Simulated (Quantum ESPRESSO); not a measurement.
**Quantum ESPRESSO run on Ti₂CoSe₄ (C2/m, 7 atoms in the cell): self-consistent single point**

Method: PBEsol, GBRV 1.5 ultrasoft (PBESOL) pseudopotentials (plane waves; Quantum ESPRESSO).

The input file:

```fortran
&CONTROL
    calculation = 'scf',
    prefix = 'pwscf',
    outdir = './out',
    pseudo_dir = './',
    tprnfor = .true.,
    tstress = .true.,
/
&SYSTEM
    ibrav = 0,
    nat = 7,
    ntyp = 3,
    ecutwfc = 50,
    ecutrho = 400,
    occupations = 'smearing',
    smearing = 'gauss',
    degauss = 0.0036749,
    nspin = 2,
    starting_magnetization(2) = 0.176,
/
&ELECTRONS
    conv_thr = 1.0d-10,
    mixing_beta = 0.3,
/
ATOMIC_SPECIES
Ti    47.8670  ti_pbesol_v1.4.uspp.F.UPF
Co    58.9332  co_pbesol_v1.2.uspp.F.UPF
Se    78.9710  se_pbesol_v1.uspp.F.UPF
ATOMIC_POSITIONS {alat}
Ti    1.139589469    0.000000000    0.586203531
Ti    0.377360544    0.000000000    0.211059421
Co    0.000000000    0.000000000    0.000000000
Se    1.482734634    0.000000000    0.438893255
Se    0.034215379    0.000000000    0.358369697
Se    0.801069289    0.000000000    0.761130995
Se    0.715880724    0.000000000    0.036131957
K_POINTS {automatic}
6 6 4  0 0 0
CELL_PARAMETERS {angstrom}
   6.602675000    -1.794210000     0.000000000
   6.602675000     1.794210000     0.000000000
  -2.826207000     0.000000000     5.454963000
```

Log, with long lists cut:

```
     Message from routine setup:
     using ibrav=0 with symmetry is DISCOURAGED, use correct ibrav instead
     G-vector sticks info
     --------------------
     sticks:   dense  smooth     PW     G-vecs:    dense   smooth      PW
     Sum        2699    1355    427               117861    41653    7341

     bravais-lattice index     =            0
     lattice parameter (alat)  =      12.9297  a.u.
     unit-cell volume          =     872.1910 (a.u.)^3
     number of atoms/cell      =            7
     number of atomic types    =            3
     number of electrons       =        65.00
     number of Kohn-Sham states=           40
     kinetic-energy cutoff     =      50.0000  Ry
     charge density cutoff     =     400.0000  Ry
     scf convergence threshold =      1.0E-10
     mixing beta               =       0.3000
     number of iterations used =            8  plain     mixing
     Exchange-correlation= SLA  PW   PSX  PSC
                           (   1   4  10   8   0   0   0)

     crystal axes: (cart. coord. in units of alat)
               a(1) = (   0.965005  -0.262230   0.000000 )
               a(2) = (   0.965005   0.262230   0.000000 )
               a(3) = (  -0.413061   0.000000   0.797263 )

     reciprocal axes: (cart. coord. in units 2 pi/alat)
               b(1) = (  0.518132 -1.906720  0.268443 )
               b(2) = (  0.518132  1.906720  0.268443 )
               b(3) = ( -0.000000  0.000000  1.254291 )

     ./ti_pbesol_v1.4.uspp.F.UPF
     Pseudo is Ultrasoft + core correction, Zval = 12.0
     Using radial grid of  851 points,  6 beta functions with:
     Q(r) pseudized with  6 coefficients,  rinner =    1.000   1.000   1.000
                                                       1.000   1.000

     ./co_pbesol_v1.2.uspp.F.UPF
     Pseudo is Ultrasoft + core correction, Zval = 17.0
     Using radial grid of  863 points,  6 beta functions with:
   [... lines left out ...]
         1        Ti     tau(   1) = (   1.1395895   0.0000000   0.5862035  )
         2        Ti     tau(   2) = (   0.3773605   0.0000000   0.2110594  )
         3        Co     tau(   3) = (   0.0000000   0.0000000   0.0000000  )
         4        Se     tau(   4) = (   1.4827346   0.0000000   0.4388933  )
         5        Se     tau(   5) = (   0.0342154   0.0000000   0.3583697  )
         6        Se     tau(   6) = (   0.8010693   0.0000000   0.7611310  )
         7        Se     tau(   7) = (   0.7158807   0.0000000   0.0361320  )

     number of k points=    47  Gaussian smearing, width (Ry)=  0.0037
                       cart. coord. in units 2pi/alat
        k(    1) = (   0.0000000   0.0000000   0.0000000), wk =   0.0069444
        k(    2) = (   0.0000000   0.0000000   0.3135728), wk =   0.0138889
        k(    3) = (   0.0000000   0.0000000  -0.6271457), wk =   0.0069444
   [... 44 lines left out ...]

     Dense  grid:   117861 G-vectors     FFT dimensions: (  90,  90,  75)

     Smooth grid:    41653 G-vectors     FFT dimensions: (  60,  60,  54)

     Initial potential from superposition of free atoms

     starting charge      61.9996, renormalised to      65.0000

     negative rho (up, down):  1.285E-03 1.285E-03
     Self-consistent Calculation

     iteration #  1     ecut=    50.00 Ry     beta= 0.30
     Davidson diagonalization with overlap
     ethr =  1.00E-02,  avg # of iterations =  4.8

     negative rho (up, down):  2.954E-04 3.016E-04

     total energy              =    -687.79990397 Ry
     estimated scf accuracy    <      54.64701071 Ry

     total magnetization       =     0.08 Bohr mag/cell
     absolute magnetization    =     0.21 Bohr mag/cell

     iteration #  2     ecut=    50.00 Ry     beta= 0.30
     Davidson diagonalization with overlap
     ethr =  1.00E-02,  avg # of iterations =  4.6

     negative rho (up, down):  4.793E-04 4.865E-04

     total energy              =    -710.21076277 Ry
     estimated scf accuracy    <      74.11542324 Ry

     total magnetization       =     0.24 Bohr mag/cell
     absolute magnetization    =     0.32 Bohr mag/cell

     iteration #  3     ecut=    50.00 Ry     beta= 0.30
     Davidson diagonalization with overlap
     ethr =  1.00E-02,  avg # of iterations =  2.6

   [... lines left out ...]
     Davidson diagonalization with overlap
     ethr =  1.15E-12,  avg # of iterations =  4.1

     negative rho (up, down):  7.649E-04 5.911E-04

     total energy              =    -710.26825907 Ry
     estimated scf accuracy    <          2.5E-10 Ry

     total magnetization       =     1.09 Bohr mag/cell
     absolute magnetization    =     1.60 Bohr mag/cell

     iteration # 27     ecut=    50.00 Ry     beta= 0.30
     Davidson diagonalization with overlap
     ethr =  3.87E-13,  avg # of iterations =  3.5

     negative rho (up, down):  7.649E-04 5.911E-04

     Magnetic moment per site  (integrated on atomic sphere of radius R)
     atom   1 (R=0.154)  charge=  9.8891  magn= -0.0655
     atom   2 (R=0.154)  charge=  9.8891  magn= -0.0655
     atom   3 (R=0.148)  charge= 15.5044  magn=  1.1377
     atom   4 (R=0.148)  charge=  3.6583  magn=  0.0175
     atom   5 (R=0.148)  charge=  3.6583  magn=  0.0175
     atom   6 (R=0.148)  charge=  3.6591  magn=  0.0285
     atom   7 (R=0.148)  charge=  3.6591  magn=  0.0285
     End of self-consistent calculation

 ------ SPIN UP ------------

          k = 0.0000 0.0000 0.0000 (  5209 PWs)   bands (ev):

   -84.7717 -48.3444 -48.2089 -48.0804 -46.9702 -46.9621 -23.4189 -23.3418
   -23.3307 -23.3194 -23.2943 -23.2759  -4.5912  -3.0467  -2.8058  -2.6695
     3.5059   4.2283   4.5929   6.4340   6.4399   6.8940   7.0149   7.7730
     7.8374   8.2715   8.7167   8.8460   9.7125   9.7878   9.8560   9.9027
     9.9268   9.9899  10.8396  10.9426  11.2117  11.6389  11.9222  12.6554

          k = 0.0000 0.0000 0.3136 (  5214 PWs)   bands (ev):

   -84.7717 -48.3444 -48.2089 -48.0804 -46.9692 -46.9630 -23.4074 -23.3419
   -23.3393 -23.3220 -23.2923 -23.2783  -4.3878  -3.1018  -2.9924  -2.8176
     3.8491   4.7049   4.9674   6.4316   6.4593   6.9753   7.2005   7.3634
     7.9869   8.0443   8.2338   8.4606   8.4866   9.4749   9.5157   9.7253
     9.8916  10.5083  10.7850  11.1202  11.2705  11.7669  11.7723  12.7984

   [... 45 blocks of this kind left out ...]

 ------ SPIN DOWN ----------

          k = 0.0000 0.0000 0.0000 (  5209 PWs)   bands (ev):

   -83.2873 -47.0423 -47.0351 -46.8885 -46.7636 -46.7050 -23.4689 -23.4068
   -23.3963 -23.3845 -23.3789 -23.3761  -4.5635  -3.0094  -2.7855  -2.6325
     3.5510   4.2348   4.6332   6.8438   6.8744   6.9084   7.0285   7.9724
     8.0455   8.9115   9.4747   9.6454   9.6612   9.8158   9.8884   9.9557
    10.3143  10.4224  11.1276  11.1935  11.4781  11.5492  11.8377  12.6360

          k = 0.0000 0.0000 0.3136 (  5214 PWs)   bands (ev):

   -83.2873 -47.0417 -47.0357 -46.8885 -46.7636 -46.7050 -23.4575 -23.4043
   -23.3955 -23.3890 -23.3870 -23.3784  -4.3587  -3.0683  -2.9627  -2.7899
     3.8993   4.7507   5.0217   6.6823   6.8720   7.0710   7.2433   7.4165
     8.1071   8.3337   8.6001   8.7946   8.9978   9.8475  10.0031  10.2581
    10.3255  10.7426  11.0739  11.1301  11.4164  11.7917  11.8078  12.9014

   [... 45 blocks of this kind left out ...]

     the Fermi energy is    10.3919 ev

!    total energy              =    -710.26825907 Ry
     estimated scf accuracy    <          3.7E-11 Ry
     smearing contrib. (-TS)   =      -0.00031433 Ry
   [... lines left out ...]
     hartree contribution      =     217.24137101 Ry
     xc contribution           =    -185.99490799 Ry
     ewald contribution        =    -359.73413191 Ry

     total magnetization       =     1.09 Bohr mag/cell
     absolute magnetization    =     1.60 Bohr mag/cell

     convergence has been achieved in  27 iterations

     negative rho (up, down):  7.649E-04 5.911E-04

     Forces acting on atoms (cartesian axes, Ry/au):

     atom    1 type  1   force =     0.00359911    0.00000000    0.00100851
     atom    2 type  1   force =    -0.00359911   -0.00000000   -0.00100851
     atom    3 type  2   force =     0.00000000    0.00000000    0.00000000
     atom    4 type  3   force =    -0.00443401    0.00000000    0.00252601
     atom    5 type  3   force =     0.00443401    0.00000000   -0.00252601
     atom    6 type  3   force =    -0.00266498    0.00000000    0.00233684
     atom    7 type  3   force =     0.00266498    0.00000000   -0.00233684

     Total force =     0.010254     Total SCF correction =     0.000004

     negative rho (up, down):  7.649E-04 5.911E-04
          total   stress  (Ry/bohr**3)                   (kbar)     P=      -51.76
  -0.00035047   0.00000000  -0.00000224          -51.56        0.00       -0.33
  -0.00000000  -0.00035230  -0.00000000           -0.00      -51.82       -0.00
  -0.00000224   0.00000000  -0.00035286           -0.33        0.00      -51.91

   JOB DONE.
```

The run converged in 27 iterations.

The starting cell comes from a database of computed structures (which also holds hypothetical and non-ambient phases and stackings), without a prior relaxation at this level. With one magnetic atom in the cell only a parallel order is possible. With a pressure of about -5 GPa the cell is away from its equilibrium volume at this level.

Cost on one core of a shared machine: roughly 20 min.
